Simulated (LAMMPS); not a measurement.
Liquid films of SiC at 3330 K.

Potentials compared:
- MEAM SiC.meam: classical MD, pair style meam, file SiC.meam (LAMMPS)
- SiC.edip: classical MD, pair style edip/multi, file SiC.edip (LAMMPS)
- SiC.gw: classical MD, pair style gw, file SiC.gw (LAMMPS)
- SiC.vashishta: classical MD, pair style vashishta, file SiC.vashishta (LAMMPS); P. Vashishta, R. K. Kalia, A. Nakano, and J. P. Rino. J. Appl. Phys. 101, 103515 (2007).
- SiCGe.tersoff-Si(D)-C: classical MD, pair style tersoff, file SiCGe.tersoff (SiCGe.tersoff-Si(D)-C) (LAMMPS); Tersoff, Phys Rev B, 39, 5566 (1989)
- SiC_Erhart-Albe.tersoff: classical MD, pair style tersoff, file SiC_Erhart-Albe.tersoff (LAMMPS); Erhart and Albe, Phys Rev B, 71, 035211 (2005)

| potential | surface tension | excess energy | rough cost (ms per atom and simulated ps) |
|---|---|---|---|
| SiC.edip | 0.24 ± 0.03 N/m | 0.23 J/m² | 3 to 10 |
| MEAM SiC.meam | 0.9 ± 0.2 N/m | 1.8 J/m² | 10 to 30 |
| SiC.gw | 0.73 ± 0.07 N/m | 1.2 J/m² | 3 to 10 |
| SiCGe.tersoff-Si(D)-C | 0.9 ± 0.1 N/m | 0.45 J/m² | 3 to 10 |
| SiC_Erhart-Albe.tersoff | 0.5 ± 0.1 N/m | 0.52 J/m² | 3 to 10 |
| SiC.vashishta | 0.31 ± 0.04 N/m | 0.74 J/m² | 10 to 30 |

Costs are rough: whole-run CPU time with set-up and analysis, from shared machines, in bands a factor of about three wide.

Caution: at ambient pressure real SiC sublimes or decomposes before or as it melts, so this liquid is the model's.

Caution (row MEAM SiC.meam): this liquid lies under the melting point of about 3560 K that MEAM SiC.meam gives, so it is undercooled.

The ± values are statistical; the model's systematic error is not in them.
